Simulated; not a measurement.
For Al3Pt2 (P-3m1, No. 164; cell taken from a computed entry), LDA (PAW) gives:

* **lattice parameter a**: 4.173 Å
* **c axis length**: 5.150 Å
* **cohesive energy**: 6.27 eV/atom

Question: What does r²SCAN+rVV10 (PAW) give for the same quantities?

Answer: 
- lattice constant a: 4.200 Å (grows by 0.6 %)
- lattice parameter c: 5.181 Å (increases by 0.6 %)
- cohesive energy: 5.75 eV/atom (falls by 0.52 eV/atom)

Changes are worked out from the printed values.

Unless a cell is named, each level is at its own relaxed cell (LDA 15.53, r²SCAN+rVV10 15.83 Å³/atom).

Levels without +SOC leave out spin–orbit coupling, which shifts energies and cells of such heavy elements.

The crystal itself was run without spin with LDA, r²SCAN+rVV10; a magnetic state was not tried in these runs.

Caveats: the relaxation could not lower the start's symmetry, so the cell can be a saddle point above a distorted one (LDA, r²SCAN+rVV10). The program's density-functional and Hartree–Fock values are scalar-relativistic unless marked +SOC, with PAW data made under PBE.
